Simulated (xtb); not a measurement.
xtb 6.7.1, GFN2-xTB: Mg(Br)(SH)(tmeda) (C[N]1(C)CC[N](C)(C)->[Mg]<-1([SH])[Br]), 28 atoms. The geometry is a generated start, not checked to be a minimum at this level.

```json
{
  "method": "GFN2-xTB",
  "--acc": "1 (default)",
  "--etemp (K)": "300 (default)",
  "detailed input (--input)": "none: ANC optimiser, Lindh (1995) Hessian, microcycle=20, maxdispl=1.0, hlow=0.01 (default)",
  "basis_functions": "79",
  "valence_electrons": "66"
}
```

```xyz
28

Mg    -1.2130     0.4703     1.0362
Br    -2.4344    -1.4213     1.9290
S     -1.4768     2.8210     1.2768
H     -0.3652     3.0898     0.6116
C     -2.0837    -0.8115    -1.6074
N     -0.9635    -0.0143    -1.1240
C     -0.8580     1.1874    -1.9384
C      0.2669    -0.7945    -1.1603
C      1.3487    -0.2008    -0.2598
N      0.9395    -0.1702     1.1389
C      1.0841    -1.4808     1.7594
C      1.7352     0.7950     1.8850
H     -1.9436    -1.1069    -2.6561
H     -3.0015    -0.2274    -1.5269
H     -2.1980    -1.7085    -0.9992
H     -0.7443     0.9409    -3.0039
H     -1.7584     1.7890    -1.8091
H     -0.0066     1.7905    -1.6292
H      0.0347    -1.8051    -0.8158
H      0.6585    -0.8686    -2.1867
H      1.5554     0.8239    -0.5759
H      2.2748    -0.7833    -0.3865
H      0.4796    -2.2209     1.2409
H      0.7310    -1.4340     2.7894
H      2.1327    -1.8095     1.7573
H      1.3868     0.8283     2.9185
H      1.6173     1.7906     1.4563
H      2.8020     0.5309     1.8798
```

The structure is relaxed from this start with --opt LEVEL for the levels crude, sloppy, loose, lax, normal, tight, vtight, extreme, once each. Up to the end of the extreme run atoms move by at most 1.0 Å along an axis.

Task: Which level is enough to come within 5 meV of the tightest end point?

Result: tight: 113 cycles against 132, ending 0.28 meV above.

```tsv
level	cycles	energy above the extreme run (meV)	gradient norm (eV/Å)
crude	1	110	0.12
sloppy	1	110	0.12
loose	1	110	0.12
lax	1	110	0.12
normal	5	100	0.023
tight	113	0.28	0.0086
vtight	124	0.013	0.0029
extreme	132	—	0.00093
```
